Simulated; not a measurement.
Start of a relaxation of (Al,In)As alloy cell Al5In3As8 (zinc blende start), prepared with a machine-learned potential:

```
CELL_PARAMETERS angstrom
     -5.90429     5.90422     5.90384
      5.90496    -5.90525     5.90553
      5.90354     5.90449    -5.90487
ATOMIC_POSITIONS crystal
  Al 0.00749 0.25155 0.74837
  Al 0.00142 0.49262 0.49865
  In 0.99709 0.74629 0.25390
  Al 0.25157 0.00673 0.75455
  Al 0.00405 0.01342 0.00236
  Al 0.24596 0.25189 0.49419
  Al 0.24280 0.48897 0.24463
  In 0.50104 0.75273 0.75681
  In 0.25184 0.74657 0.99975
  In 0.50269 0.00697 0.50081
  Al 0.49621 0.25146 0.24380
  In 0.74809 0.49655 0.74906
  Al 0.49410 0.48916 0.99987
  In 0.75378 0.75136 0.49960
  Al 0.75897 0.00866 0.25364
  Al 0.74960 0.25135 0.00606
  As 0.24916 0.48497 0.00211
  As 0.23302 0.75080 0.73472
  As 0.24884 0.01594 0.51350
  As 0.50209 0.24771 0.99936
  As 0.25451 0.25037 0.25294
  As 0.48359 0.48449 0.75104
  As 0.48310 0.73487 0.48473
  As 0.76566 0.01543 0.01406
  As 0.51584 0.01610 0.24740
  As 0.77019 0.25059 0.76902
  As 0.75061 0.48498 0.48487
  As 0.00049 0.76912 0.00257
  As 0.73051 0.74888 0.23112
  As 0.01326 0.01436 0.76288
  As 0.00274 0.25017 0.50268
  As 0.00065 0.48532 0.25172
```

Computed with PBE (plane waves to 420 eV, PAW). Scalar-relativistic, without spin–orbit coupling. Its k-point mesh 3×3×3, Fermi–Dirac width 0.01 eV.

Held fixed: nothing of the cell; free forces relaxed under 0.03 eV/Å.

Question: What does it relax into, and how much energy is released?

Answer: The energy falls by 0.081 eV, and the end has space group Fmm2.

```
CELL_PARAMETERS angstrom
     -5.88867     5.89146     5.88741
      5.89264    -5.89221     5.89213
      5.88751     5.89105    -5.88816
ATOMIC_POSITIONS crystal
  Al 0.00641 0.25031 0.75341
  Al 0.99808 0.49239 0.49396
  In 0.99771 0.75010 0.25258
  Al 0.25190 0.00821 0.75605
  Al 0.00719 0.01244 0.00718
  Al 0.24447 0.25031 0.49938
  Al 0.24498 0.48811 0.24497
  In 0.49794 0.75061 0.75282
  In 0.25256 0.75006 0.99761
  In 0.50208 0.00419 0.50211
  Al 0.49941 0.25031 0.24450
  In 0.74818 0.49640 0.74819
  Al 0.49403 0.49243 0.99810
  In 0.75275 0.75056 0.49788
  Al 0.75602 0.00822 0.25193
  Al 0.75337 0.25029 0.00637
  As 0.24965 0.48801 0.00124
  As 0.23252 0.75032 0.73247
  As 0.24927 0.01498 0.51443
  As 0.50388 0.25035 0.00077
  As 0.25558 0.25033 0.25557
  As 0.48463 0.48576 0.74975
  As 0.48496 0.73432 0.48496
  As 0.76362 0.01270 0.01199
  As 0.51438 0.01493 0.24925
  As 0.76811 0.25033 0.76811
  As 0.74977 0.48575 0.48464
  As 0.00101 0.76630 0.00097
  As 0.73257 0.75035 0.23252
  As 0.01194 0.01266 0.76358
  As 0.00076 0.25035 0.50390
  As 0.00122 0.48799 0.24957
```
